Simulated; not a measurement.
A user runs the unnamed code on Sb2Pt (Pa-3, 12 atoms in the cell) and asks whether the run is sound. The aim is a self-consistent single point with DFT, PBE, plane waves, PAW files.

Cell that was meant: a = 6.4998 Å, b = 6.4998 Å, c = 6.4998 Å, α = 90.00°, β = 90.00°, γ = 90.00°.

Part of the input:

Unnamed-code input:
```yaml
basis:
  ecutwfc: 30.9 Ry
kpoints:
  mp_grid: { grid: [1, 1, 1], shift: [0.5, 0.5, 0.5] }
hamiltonian:
  xc: pbe
  pseudopotentials: { paw: { folder: ./paw }, kind: paw }
```

Output, abridged:

```
WARN dft: RAYON_NUM_THREADS=1 ignored (pool sized by the plan → 1); use --threads N
Pseudopotentials: kind: paw
   [... lines left out ...]
Bands: 116, of which v1, the nominal top of the filled ones, is band 96 counted from 1 (95 counted from 0)
Symmetry: 24 space group operations
Space group: Pa-3 (ITA 205), of the structure as read, at distance tolerance 6.5e-5 Å
k-points: 1
Initial density: superposition of atomic densities (chi_scale 0.1, normalization cell, long waves kept (reshape's long-wave potential 0.00 eV rms))
Initial wavefunctions: pseudopotential atomic-orbital guess
Eigensolver: davidson
Functional: x = pbe(κ = 0.804, μ = 0.2195149727645171), c = pbe(β = 0.06672455060314922)
SCF iter   1: F=—  HF=-101979.831051 eV  |F-HF|=—  |Δ(HF+E_count)|=         —  Δρ=1.25e-1  dr2=6.46e1  ethr=3.10e-3  ⟨swp⟩=6.0  Hψ=437  notcnv=0  defer=3
all-band conjugate gradients solve this SCF's bands
preconditioner: auto → Resta (q_TF=auto, 2.570 Å⁻¹)
SCF iter   2: F=—  HF=-101970.485793 eV  |F-HF|=—  |Δ(HF+E_count)|=    9.34e0  S|Δr|=   2.44e-3  Δρ=5.83e-2  dr2=1.38e1  ethr=3.10e-3  ⟨swp⟩=3.0  Hψ=234  notcnv=0  defer=16
   [... lines left out ...]
SCF iter   9: F=—  HF=-101968.133459 eV  |F-HF|=—  |Δ(HF+E_count)|=   1.33e-4  S|Δr|=    0.00e0  Δρ=1.66e-4  dr2=8.46e-5  ethr=7.95e-7  ⟨swp⟩=2.0  Hψ=116  notcnv=0  defer=8
SCF iter  10: F=—  HF=-101968.133382 eV  |F-HF|=—  |Δ(HF+E_count)|=   7.68e-5  S|Δr|=    0.00e0  Δρ=1.00e-5  dr2=2.47e-7  ethr=4.41e-8  ⟨swp⟩=1.0  Hψ=108  notcnv=0  defer=8
SCF iter  11: F=-101968.133382 eV  HF=-101968.133382 eV  |F-HF|=7.63e-9  |Δ(HF+E_count)|=   8.53e-9  S|Δr|=    0.00e0  Δρ=2.28e-6  dr2=2.19e-8  ethr=5.21e-11  ⟨swp⟩=12.0  Hψ=534  notcnv=0
SCF 1 converged in 11 iterations: F = -101968.133382 eV  dr2 = 2.19e-8
Stability not checked (fill_not_monotonic)
Free energy (F): -101968.133382 eV
Internal energy: -101967.993659 eV  (E = F + TS)
E sigma→0 (E₀):  -101968.086808 eV
Entropy (-TS):   -0.139723 eV (-11.644 meV/atom)
Fermi energy:    13.692485 eV
--- Forces (eV/Å), atoms counted from 1 ---
  atom   1  Sb    -1.28855507     1.28855507    -1.28855507
  atom   2  Sb     1.28855507    -1.28855507     1.28855507
  atom   3  Sb     1.28855507    -1.28855507    -1.28855507
   [... lines left out ...]
  atom  12  Pt     0.00000000    -0.00000000    -0.00000000
--- Stress (GPa, compression-positive) ---
        2.792000      -0.000000       0.000000
       -0.000000       2.792000       0.000000
        0.000000       0.000000       2.792000
  P = ⅓ Tr σ = 2.7920 GPa (27.920 kbar)
  The stress holds the Pulay correction. Without it, at fixed plane waves, as pw.x and ABINIT print it: P = 2.7560 GPa
```

Q: Is anything amiss in this input, and did it matter?

A: The run is not sound. The fault is a single k-point for a small crystal cell. One k-point cannot sample how the bands vary across the Brillouin zone, metal or not. To fix it, use a converged k-point mesh. The run converged in 11 iterations without an error; against the sound input the free energy goes up by 1.07 eV/atom, the pressure moves little (2.80 to 2.79 GPa) and the largest force goes from 0.074 to 2.232 eV/Å.

An input that runs soundly differs in these lines (not the only fix; some lines may just follow from the change or write a value another way):
```diff
-  mp_grid: { grid: [1, 1, 1], shift: [0.5, 0.5, 0.5] }
+  mp_grid: { grid: [5, 5, 5], shift: [0.5, 0.5, 0.5] }
```

With that input, the run converged in 8 iterations: free energy E − TS (on the zero of these files) -101980.9682 eV; Fermi level (on the code's own zero) 14.24 eV; pressure 2.80 GPa; largest force (vector length) 0.074 eV/Å (DFT, PBE, plane waves, PAW files).

On the sound input: the starting cell comes from a database of computed structures (which also holds hypothetical and non-ambient phases and stackings), without a prior relaxation at this level. Spin-orbit coupling is off. Spin polarisation is off. The unnamed code's pressure includes its estimate of the finite-basis (Pulay) stress.
